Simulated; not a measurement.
Run on a (001) slab of KCl (cut from a parent of space group no. 225; 8 atoms in the cell): self-consistent single point.

Method of the run: PBE (plane waves, PAW).

The change in words: vacuum of 6 angstrom (first run: 14 Å); efield.axis: default → 3; efield.dipole_correction: default → true. Reference geometry:
```
CELL_PARAMETERS angstrom
      4.43436     0.00000     0.00000
     -4.43436     4.43436     0.00000
      0.00000     0.00000    23.40668
ATOMIC_POSITIONS crystal
  Cl 0.00000 0.50000 0.43302
  Cl 0.00000 0.00000 0.29906
  Cl 0.00000 0.50000 0.70094
  Cl 0.00000 0.00000 0.56698
  K  0.00000 0.00000 0.43302
  K  0.00000 0.50000 0.29906
  K  0.00000 0.00000 0.70094
  K  0.00000 0.50000 0.56698
```

Reference input (self-consistent single point, DFT, PBE, plane waves, default PAW files): basis.ecutwfc = 30.9 Ry; kpoints.mp_grid.grid = 7 7 1; hamiltonian.xc = pbe; hamiltonian.pseudopotentials = {kind: paw} (the program's default PAW files); scf.occupations.method = fermi_dirac; scf.occupations.width = 0.0015 Ry. This run's input differs from it in these lines:

Input:
```diff
@@ -5,12 +5,12 @@
     - [-4.43435900, 4.43435900, 0.00000000]
-    - [0.00000000, 0.00000000, 23.40667800]
+    - [0.00000000, 0.00000000, 15.40667600]
   atoms:
-    - { symbol: Cl, position: [0.00000000, 0.50000000, 0.43301700] }
-    - { symbol: Cl, position: [0.00000000, 0.00000000, 0.29906000] }
-    - { symbol: Cl, position: [0.00000000, 0.50000000, 0.70094000] }
-    - { symbol: Cl, position: [0.00000000, 0.00000000, 0.56697900] }
-    - { symbol: K, position: [0.00000000, 0.00000000, 0.43301700] }
-    - { symbol: K, position: [0.00000000, 0.50000000, 0.29906000] }
-    - { symbol: K, position: [0.00000000, 0.00000000, 0.70094000] }
-    - { symbol: K, position: [0.00000000, 0.50000000, 0.56697900] }
+    - { symbol: Cl, position: [0.00000000, 0.50000000, 0.39823600] }
+    - { symbol: Cl, position: [0.00000000, 0.00000000, 0.19472100] }
+    - { symbol: Cl, position: [0.00000000, 0.50000000, 0.80527900] }
+    - { symbol: Cl, position: [0.00000000, 0.00000000, 0.60175800] }
+    - { symbol: K, position: [0.00000000, 0.00000000, 0.39823600] }
+    - { symbol: K, position: [0.00000000, 0.50000000, 0.19472100] }
+    - { symbol: K, position: [0.00000000, 0.00000000, 0.80527900] }
+    - { symbol: K, position: [0.00000000, 0.50000000, 0.60175800] }
 basis:
@@ -24,2 +24,5 @@
     kind: paw
+efield:
+  axis: 3
+  dipole_correction: true
 scf:
@@ -31,3 +34,2 @@
   eigenvalues: true
-  stress: true
```

Output, abridged:

```
SCF iter   1: F=—  HF=-10484.606004 eV  |F-HF|=—  |Δ(HF+E_count)|=         —  Δρ=5.05e-4  dr2=1.75e-3  ethr=1.77e-3  p=-0.000 e·Å  D=-1.75e-6 V/Å  ΔV_dip=0.00 eV  dr2_dipole=9.87e-8  V_vac-E_F(+/−)=3.23/3.42 eV  ⟨swp⟩=8.6  Hψ=1979  notcnv=0
all-band conjugate gradients solve this SCF's bands
efield: sawtooth ramp at fractional position 0.9500 (placed from the atoms, in the widest stretch of the axis that holds none …
   [... lines left out ...]
WARN: efield: at this solve's end the planar-averaged density reaches 3.37e-2 e/Å³ inside the ramp window [0.8851, 0.1149] (bound 1e-5 e/Å³) …
SCF 1 converged in 6 iterations: F = -10484.604029 eV  dr2 = 5.55e-9
Free energy (F): -10484.604029 eV
Internal energy: -10484.604029 eV  (E = F + TS)
E sigma→0 (E₀):  -10484.604029 eV
Fermi energy:    2.010401 eV
Dipole field:    D = 0.000005 V/Å  (p = 0.000008 e·Å, saw-weighted, corrected)
Work function:   Φ+ = withheld (plateau slope 3.9e0 eV/Å)   Φ− = withheld (plateau slope 2.4e0 eV/Å)
Levels:          The Fermi level and band energies are counted from a zero that moves with the ramp; work functions are not
Vacuum region:   at the solve's end the planar-averaged density reaches 3.37e-2 e/Å³ inside the ramp window [0.8851, 0.1149] (bound 1e-5 e/Å³)
--- Forces (eV/Å), atoms counted from 1 ---
  atom   1  Cl     0.00000000     0.00000000    -0.02555509
  atom   2  Cl     0.00000000     0.00000000    -0.10045130
  atom   3  Cl     0.00000000     0.00000000     0.10036732
  atom   4  Cl     0.00000000     0.00000000     0.02562194
  atom   5  K      0.00000000     0.00000000    -0.01320098
  atom   6  K      0.00000000     0.00000000     0.00274965
  atom   7  K      0.00000000     0.00000000    -0.00283340
  atom   8  K      0.00000000     0.00000000     0.01328618
```

The run converged in 6 iterations. Against the reference run the free energy drops by 1.1 meV/atom, the largest force goes from 0.095 to 0.100 eV/Å and the gap on the mesh goes from 4.980 to 4.687 eV. These shifts come from the thin vacuum, across which the slab's periodic images interact, and aren't properties of the KCl surface. The slab has almost no dipole, so there is next to nothing for the dipole correction to correct.

The starting cell has typed, rounded lattice constants, without a prior relaxation at this level. The slab is cut from that crystal, and its faces are unrelaxed. Its lattice was rescaled by up to half a per cent. Spin polarisation is off, which suits this closed-shell ionic slab; a gap of a slab can lie between surface states.
